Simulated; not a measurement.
Partial pair distribution functions of a relaxed model of amorphous indium oxide (In$_{20}$O$_{30}$), broadened by 0.06 Å; density 6.58 g/cm³. The numbers are results of PBE, scalar-relativistic without spin-orbit coupling (plane waves to 420 eV, PAW), not measurements.

It comes from a melt-quench run on a machine-learned potential (CHGNet), relaxed afterwards by DFT. O atoms were pushed apart under 1.9 Å during the dynamics, to hinder bonds among them. The hot cell started wider than the set density and was brought back towards it in steps. It is the lowest in DFT energy of 2 quenches. It is a model cell: composition and starting density were chosen by hand, and all elements were melted together. No dispersion term was used. Its density started from a set value of 6.03 and ended at 6.58 g/cm³. Cooling (nominally 180 K/ps over its main leg) ran many orders faster than in experiment, which tends to leave more defects and strain. A cell of this size samples the disorder only roughly. The volume was free in the relaxation, at fixed shape. Stress components on the final sampling reach 2.6 GPa. On a 2×2×2 Γ-centred mesh force components of up to 0.12 eV/Å stay, since the relaxation ran on the zone centre alone.

```tsv
r (Å)	g In-O	g In-In	g O-O
1.85	0.00	0.00	0.00
1.95	0.39	0.00	0.00
2.05	3.99	0.00	0.00
2.15	8.14	0.00	0.00
2.25	4.52	0.00	0.00
2.35	2.40	0.00	0.00
2.45	0.89	0.00	0.00
2.55	0.37	0.00	0.10
2.65	0.26	0.00	0.83
2.75	0.09	0.00	2.09
2.85	0.12	0.00	2.52
2.95	0.26	0.01	2.51
3.05	0.25	0.30	2.15
3.15	0.32	0.92	1.92
3.25	0.37	1.61	1.48
3.35	0.23	2.07	1.62
3.45	0.44	3.60	1.36
3.55	0.59	4.52	1.31
3.65	0.79	2.95	1.43
3.75	1.03	2.09	1.22
3.85	0.89	1.60	0.55
3.95	0.65	1.68	0.42
4.05	1.10	0.96	0.61
4.15	1.28	0.77	0.84
4.25	1.17	0.71	1.01
4.35	1.14	0.70	0.73
4.45	1.18	0.54	0.51
```

Within 2.74 Å each In has 5.50 O neighbours on average.
